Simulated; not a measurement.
Take AlAs in the zinc blende structure (space group F-43m, No. 216; a = 5.6780 Å) as the base. Axes: x, y, z lie along the cube axes.

It is then changed as follows: tensor shear ε_xy = −2.71 % (engineering shear γ = -0.0542); the atoms relax in the strained cell.

Levels (PAW): r2SCAN (500 eV, no spin-orbit coupling); HSE06+SOC (420 eV, noncollinear with spin-orbit coupling).

The geometry is relaxed with r2SCAN.

| Quantity | Result |
|---|---|
| r2SCAN lowest conduction level above the VBM at special points | X 1.41 eV; T 1.56 eV; Σ₀ 2.10 eV; Γ 2.27 eV |
| r2SCAN valence-band top at Γ | 0.00, -0.27, -0.46 eV |

Question: How does going to HSE06+SOC change the lowest conduction level above the VBM at special points and valence-band top at Γ?

Answer: The lowest conduction level above the VBM at special points changes from X 1.41 eV; T 1.56 eV; Σ₀ 2.10 eV; Γ 2.27 eV to X 1.65 eV; T 1.79 eV; Σ₀ 2.36 eV; Γ 2.48 eV; the valence-band top at Γ (three highest Kramers pairs, from the VBM) goes from 0.00, -0.27, -0.46 eV to 0.00, -0.28, -0.59 eV.

Single points use the geometry relaxed with r2SCAN. The hybrid gap comes from the SCF mesh plus the semilocal run's edge points and a few special points and is an upper bound. The spin-orbit shifts are approximate. The levels and masses belong to the bands next to the band gap. No phonon test of stability was made. Labels are those of the standard path for the cell's own space group.
